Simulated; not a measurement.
Start from HfB$_{2}$ (space group P6/mmm, No. 191; a = 3.146 Å, c = 3.486 Å; relaxed with 0.1 eV smearing). Axes: x lies along a and z along c of the hexagonal cell.

Calculations: PBE/PAW, scalar-relativistic without spin-orbit coupling.

The change: the cell is scaled by 1.0200 in all directions, atoms relaxed at fixed cell.

Predict the stress tensor and what it implies for the stiffness.

Stress of the strained cell less that of the base (GPa, compression positive):
```
  -13.8     0.0     0.0
    0.0   -13.8     0.0
    0.0     0.0   -12.0
```

Then B = −ΔP/(ΔV/V₀) with ΔV/V₀ = 0.0612 gives secant stiffness values (nonlinear terms included at this strain): B (at held cell shape, above the free-shape value) ≈ 216 GPa.

As a check, the harmonic strain energy −½ V₀ Δσ:ε is 25 meV/atom; the computed energy rise is 26 meV/atom.

No phonon test of stability was made. All final runs are without spin polarisation.
